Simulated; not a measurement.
A self-consistent single point of SiO₂ (P3_121, 9 atoms in the cell) with the unnamed code.

Computed with HSE06, PAW files made with PBE (plane waves; the unnamed code).

```xyz
9
Lattice="4.9027 0.0000 0.0000 -2.4513 4.2458 0.0000 0.0000 0.0000 5.4177" Properties=species:S:1:pos:R:3 pbc="T T T"
Si     1.3019     2.2549     0.0000
Si     2.2989     0.0000     1.8059
Si    -1.1495     1.9909     3.6118
O      0.3065     1.7552     4.2523
O      0.7780     3.6337     0.6405
O     -1.0846     3.1028     2.4464
O      1.3668     1.1431     1.1654
O      2.7579     2.4907     4.7772
O      3.2294     0.6121     2.9713
```

Reference input (self-consistent single point, DFT, HSE06, plane waves, PAW files made with PBE): basis.ecutwfc = 420 eV; kpoints.mp_grid.grid = 4 4 3; hamiltonian.xc = hse06; hamiltonian.pseudopotentials = {kind: paw} (the program's default PAW files); scf.occupations.method = fixed. This run's input differs from it in these lines:

Unnamed-code input:
```diff
@@ -17,3 +17,3 @@
 basis:
-  ecutwfc: 420.0
+  ecutwfc: 380.0
 kpoints:
```

The program printed (abridged):

```
   [... inner SCF lines left out ...]
SCF 1 stopped early in 5 iterations: F = -5322.061086 eV  dr2 = 9.17e-4
Functional: x = pbe(κ = 0.804, μ = 0.2195149727645171) + 0.25 (exact − pbe) at short range (hse, ω = 0.20786987370883472 Å⁻¹), c = pbe(β = 0.06672455060314922); HSE06 as pw.x's `hse` composes it (authors' and Libxc's form: `xc: wpbeh`)
Exchange kernel: α = 0.2500, screened, ω = 0.2079 Å⁻¹, Wigner–Seitz truncation, v(0) = 1041.4643 eV·Å³, q-mesh 4×4×3, nearest image of the exchange supercell L = 16.25 Å, pair-density grid 27×27×27, without the augmentation charges, whose exchange [...]
SCF 2 stopped early in 6 iterations: F = -5323.193957 eV  dr2 = 3.24e-7
hybrid outer 1: dexx = +1.589e-2 eV, tail = 2.95e-5 eV
Exchange kernel: α = 0.2500, screened, ω = 0.2079 Å⁻¹, Wigner–Seitz truncation, v(0) = 1041.4643 eV·Å³, q-mesh 4×4×3, nearest image of the exchange supercell L = 16.25 Å, pair-density grid 27×27×27, without the augmentation charges, whose exchange [...]
SCF 3 converged in 5 iterations: F = -5323.194237 eV  dr2 = 2.72e-10
hybrid outer 2: dexx = +3.219e-7 eV, tail = 8.79e-9 eV, Δε = 1.02e-3 eV (about 2.03e-5 eV left of the loop's levels), ΔF = 1.84e-3 eV/Å (tail 2.49e-4)
hybrid SCF converged: 2 outer / 11 inner (+5 warm-up), last move |dexx| = 3.22e-7 eV, tail = 8.79e-9 eV
Stability not checked (fock_operator)
Free energy (F): -5323.194237 eV
Frozen-core exchange: fock
Internal energy: -5323.194237 eV  (E = F + TS)
E sigma→0 (E₀):  -5323.194237 eV
Fermi energy:    1.171890 eV
--- Forces (eV/Å), atoms counted from 1 ---
  atom   1  Si    -0.00493249    -0.00854332     0.00000000
  atom   2  Si     0.00986498    -0.00000000     0.00000000
  atom   3  Si    -0.00493249     0.00854332    -0.00000000
  atom   4  O      0.00362654    -0.03124991    -0.01572190
   [... lines left out ...]
  atom   9  O      0.02524994    -0.01876564     0.01572190
--- Stress (GPa, compression-positive) ---
        1.859903      -0.000000       0.000000
       -0.000000       1.859903       0.000000
        0.000000       0.000000       1.545313
  P = ⅓ Tr σ = 1.7550 GPa (17.550 kbar)
  The stress holds the Pulay correction. Without it, at fixed plane waves, as pw.x and ABINIT print it: P = 0.3978 GPa
```

The run converged, with 16 iterations in all over 3 SCF loops. Against the reference run the free energy goes up by 7.9 meV/atom, the pressure stays at 1.76 GPa, the largest force stays at 0.035 eV/Å and the gap on the mesh hardly changes (7.869 to 7.866 eV).

The starting cell comes from a database of computed structures (which also holds hypothetical and non-ambient phases and stackings), without a prior relaxation at this level. Its lattice was rescaled by a random factor within 2.5 % of one. The unnamed code's pressure includes its estimate of the finite-basis (Pulay) stress. Without the estimate this run gives 0.40 GPa. The cutoff lies below the one recommended for these files.
